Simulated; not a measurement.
Take Na in the bcc (W type) structure (space group Im-3m, No. 229; a = 4.173 Å; relaxed with 0.1 eV smearing) as the base. Axes: x, y, z lie along the cube axes.

Level of theory: Kohn–Sham DFT with the PBEsol functional, run with PAW and 420 eV plane waves, no SOC.

For the base:

* **Shortest interatomic distance**: 3.614 Å

The change: tensor shear ε_xy = +0.29 % (engineering shear γ = 0.0058); the atoms relax in the strained cell.

Question: Estimate the effect on the stress, energy relative to the base and shortest interatomic distance.

Answer: The stress (xx, yy, zz, yz, xz, xy; compression positive) amounts to (0.000, 0.000, 0.000, 0.000, 0.000, −0.038) GPa; the energy hardly moves; the shortest interatomic distance shrinks by 0.007 Å to 3.607 Å.

Whether these cells are dynamically stable was not tested.
